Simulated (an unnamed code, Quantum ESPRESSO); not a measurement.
An unnamed-code input for a self-consistent single point of Co3ReB4 (Pm, 8 atoms in the cell) (DFT, PBEsol, plane waves, PAW files made with PBE):

Unnamed-code input:
```yaml
crystal:
  lattice:
    - [4.125950, 0.000000, 0.000000]
    - [0.000000, 3.031950, 0.000000]
    - [-0.133364, 0.000000, 5.413197]
  atoms:
    - { symbol: Co, position: [0.869770, 0.000000, 0.173460] }
    - { symbol: Co, position: [0.371560, 0.500000, 0.320080] }
    - { symbol: Co, position: [0.127180, 0.500000, 0.826260] }
    - { symbol: Re, position: [0.630630, 0.000000, 0.679220] }
    - { symbol: B, position: [0.128360, 0.000000, 0.520390] }
    - { symbol: B, position: [0.366900, 0.000000, 0.044710] }
    - { symbol: B, position: [0.900090, 0.500000, 0.450310] }
    - { symbol: B, position: [0.605510, 0.500000, 0.985570] }
basis:
  ecutwfc: 420.0
kpoints:
  mp_grid: { grid: [5, 7, 4] }
hamiltonian:
  xc: pbesol
  pseudopotentials: { paw: { folder: ./paw }, kind: paw }
scf:
  occupations: { method: gaussian, width: 0.05 }
output:
  forces: true
  eigenvalues: true
  stress: true
```

### Question
Give the Quantum ESPRESSO input for the same structure, mesh, smearing and functional.

### Answer
This is the input that was run; spellings and numerical settings could be chosen otherwise.

```fortran
&control
 calculation = 'scf'
 outdir = './tmp'
 pseudo_dir = './'
 tprnfor = .true.
 tstress = .true.
/
&system
 ibrav = 0
 nat = 8
 ntyp = 3
 ecutwfc = 50
 ecutrho = 400
 occupations = 'smearing'
 smearing = 'gauss'
 degauss = 0.0036749
/
&electrons
 conv_thr = 1e-10
 mixing_beta = 0.3
/
ATOMIC_SPECIES
Co    58.9332  co_pbesol_v1.2.uspp.F.UPF
Re   186.2070  re_pbesol_v1.2.uspp.F.UPF
B     10.8100  b_pbesol_v1.4.uspp.F.UPF
CELL_PARAMETERS angstrom
   4.12595000     0.00000000     0.00000000
   0.00000000     3.03195000     0.00000000
  -0.13336400     0.00000000     5.41319700
ATOMIC_POSITIONS angstrom
Co    3.56549421    0.00000000    0.93897315
Co    1.49035083    1.51597500    1.73265610
Co    0.41454498    1.51597500    4.47270815
Re    2.51136435    0.00000000    3.67675167
B     0.46020565    0.00000000    2.81697359
B     1.50784835    0.00000000    0.24202404
B     3.65367119    1.51597500    2.43761674
B     2.36686443    1.51597500    5.33508457
K_POINTS automatic
5 7 4  0 0 0
```

Basis settings and potentials, where a program has them, do not carry over. This input uses DFT, PBEsol, plane waves, GBRV 1.5 ultrasoft (PBESOL) pseudopotentials.

The starting cell comes from a database of computed structures (which also holds hypothetical and non-ambient phases and stackings), without a prior relaxation at this level.
